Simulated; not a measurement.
A computed series for K2S: response to strain

Consider K2S in the anti-fluorite structure (space group Fm-3m, No. 225; a = 7.3360 Å). Axes: x, y, z lie along the cube axes.

Strains are applied to the cell and any free atomic positions relax.

Calculations: PBEsol (PAW, without spin-orbit coupling).

Notes on the quantities. pressure: mean of the normal stresses, compression positive; energy relative to the base: free energy F.

```
case                             pressure  volume per atom    gap character  band gap  energy relative to the base
------------------------------  ---------  ---------------  ---------------  --------  ---------------------------
base                             0.01 GPa         32.90 Å³                –   2.35 eV                   0 meV/atom
uniaxial strain ε_zz = −3.00 %   0.65 GPa         31.91 Å³  indirect, X → Γ   2.40 eV                +3.4 meV/atom
uniaxial strain ε_zz = −2.50 %   0.54 GPa         32.08 Å³  indirect, X → Γ   2.39 eV                            …
uniaxial strain ε_zz = −2.00 %          …         32.24 Å³  indirect, X → Γ   2.38 eV                +1.5 meV/atom
uniaxial strain ε_zz = −1.50 %   0.32 GPa         32.41 Å³  indirect, X → Γ   2.37 eV                +0.9 meV/atom
uniaxial strain ε_zz = −1.00 %   0.21 GPa         32.57 Å³  indirect, X → Γ   2.36 eV                +0.4 meV/atom
uniaxial strain ε_zz = −0.50 %   0.11 GPa         32.74 Å³  indirect, X → Γ   2.36 eV                +0.1 meV/atom
uniaxial strain ε_zz = +0.50 %  -0.09 GPa         33.06 Å³  indirect, M → Γ   2.33 eV                +0.1 meV/atom
uniaxial strain ε_zz = +1.00 %  -0.19 GPa         33.23 Å³  indirect, M → Γ   2.31 eV                +0.4 meV/atom
uniaxial strain ε_zz = +2.00 %  -0.38 GPa         33.56 Å³  indirect, M → Γ   2.28 eV                +1.4 meV/atom
```

**Question.** What belongs in the blanks?

**Answer.** 
- uniaxial strain ε_zz = −2.50 %, energy relative to the base: +2.4 meV/atom
- uniaxial strain ε_zz = −2.00 %, pressure: 0.42 GPa

Whether these cells are dynamically stable was not tested. Labels are those of the standard path for the cell's own space group.
